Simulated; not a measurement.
```yaml
crystal:
  lattice:
    - [0.00000, 6.42634, 6.42147]
    - [6.42551, -0.00080, 6.42228]
    - [6.42551, 6.42715, -0.00080]
  atoms:
    - { symbol: Zn, position: [0.00067, 0.99947, 0.00049] }
    - { symbol: Zn, position: [0.99965, 0.99931, 0.33275] }
    - { symbol: Zn, position: [0.99970, 0.99878, 0.66789] }
    - { symbol: Mg, position: [0.99958, 0.33261, 0.00077] }
    - { symbol: Mg, position: [0.00029, 0.33346, 0.33321] }
    - { symbol: Mg, position: [0.00010, 0.33324, 0.66651] }
    - { symbol: Mg, position: [0.00114, 0.66758, 0.99909] }
    - { symbol: Zn, position: [0.00043, 0.66715, 0.33276] }
    - { symbol: Mg, position: [0.99915, 0.66874, 0.66594] }
    - { symbol: Mg, position: [0.33291, 0.99994, 0.00014] }
    - { symbol: Mg, position: [0.33318, 0.00015, 0.33343] }
    - { symbol: Mg, position: [0.33264, 0.99930, 0.66737] }
    - { symbol: Zn, position: [0.33367, 0.33391, 0.99952] }
    - { symbol: Zn, position: [0.33368, 0.33433, 0.33233] }
    - { symbol: Mg, position: [0.33570, 0.33349, 0.66624] }
    - { symbol: Mg, position: [0.33193, 0.66555, 0.00111] }
    - { symbol: Mg, position: [0.33328, 0.66579, 0.33303] }
    - { symbol: Zn, position: [0.33396, 0.66618, 0.66720] }
    - { symbol: Mg, position: [0.66716, 0.00073, 0.99793] }
    - { symbol: Mg, position: [0.66877, 0.00043, 0.33317] }
    - { symbol: Zn, position: [0.66659, 0.99888, 0.66779] }
    - { symbol: Mg, position: [0.66543, 0.33364, 0.00088] }
    - { symbol: Zn, position: [0.66630, 0.33438, 0.33229] }
    - { symbol: Zn, position: [0.66503, 0.33392, 0.66736] }
    - { symbol: Mg, position: [0.66644, 0.66667, 0.99999] }
    - { symbol: Mg, position: [0.66629, 0.66590, 0.33406] }
    - { symbol: Mg, position: [0.66633, 0.66653, 0.66673] }
    - { symbol: O, position: [0.16636, 0.16659, 0.16692] }
    - { symbol: O, position: [0.16644, 0.16661, 0.50006] }
    - { symbol: O, position: [0.16922, 0.16862, 0.83124] }
    - { symbol: O, position: [0.16469, 0.50222, 0.16445] }
    - { symbol: O, position: [0.16705, 0.50033, 0.50392] }
    - { symbol: O, position: [0.16287, 0.50046, 0.83304] }
    - { symbol: O, position: [0.17251, 0.83082, 0.16483] }
    - { symbol: O, position: [0.16841, 0.83147, 0.49788] }
    - { symbol: O, position: [0.16860, 0.83095, 0.83571] }
    - { symbol: O, position: [0.50464, 0.16274, 0.16634] }
    - { symbol: O, position: [0.49868, 0.16476, 0.50191] }
    - { symbol: O, position: [0.49835, 0.16485, 0.83500] }
    - { symbol: O, position: [0.49939, 0.50412, 0.16254] }
    - { symbol: O, position: [0.49817, 0.50176, 0.49800] }
    - { symbol: O, position: [0.50150, 0.50184, 0.83584] }
    - { symbol: O, position: [0.49974, 0.83328, 0.16654] }
    - { symbol: O, position: [0.50241, 0.83543, 0.49805] }
    - { symbol: O, position: [0.49710, 0.83083, 0.83584] }
    - { symbol: O, position: [0.83126, 0.16867, 0.16490] }
    - { symbol: O, position: [0.83474, 0.16814, 0.49853] }
    - { symbol: O, position: [0.83109, 0.16878, 0.83520] }
    - { symbol: O, position: [0.83584, 0.50198, 0.16469] }
    - { symbol: O, position: [0.83321, 0.49974, 0.50007] }
    - { symbol: O, position: [0.83288, 0.50013, 0.83339] }
    - { symbol: O, position: [0.82971, 0.83363, 0.16620] }
    - { symbol: O, position: [0.83153, 0.83167, 0.50182] }
    - { symbol: O, position: [0.83359, 0.82953, 0.83713] }
```

The mixing enthalpy is taken against the end members in the rock salt type (which need not be the stable form of ZnO), relaxed in the same cell and mesh.

All values below come from PBE (plane waves to 420 eV, PAW). Scalar-relativistic, without spin–orbit coupling; PBE gaps are too small against experiment. Its k-point mesh 3×3×3, Fermi–Dirac width 0.01 eV.

Problem. Give the composition and order of this alloy cell, and its volume, bond lengths, mixing enthalpy and gap.

Solution. A 54-atom cell of (Mg,Zn)O started in the rock salt structure, site fractions Mg 0.630, Zn 0.370, short-range order -0.09 among the nearest mixed sites of the first mixed sublattice (0 is random, a negative value favours unlike neighbours), space group Cm at the end.
* **volume per atom**: 9.82 Å³
* **Mg–O bonds (within 1.22 times the sum of covalent radii)**: 2.134 Å on average, from 2.113 to 2.151 (102)
* **O–Zn bonds (within 1.22 times the sum of covalent radii)**: 2.155 Å on average, from 2.140 to 2.171 (60)
* **mixing enthalpy per site of the mixed sublattice**: -10 meV
* **departure of the mean lattice parameter from Vegard's line**: under 0.15 %, inside the noise of the relaxations
* **PBE gap over the mesh and listed points off it**: 2.44 eV
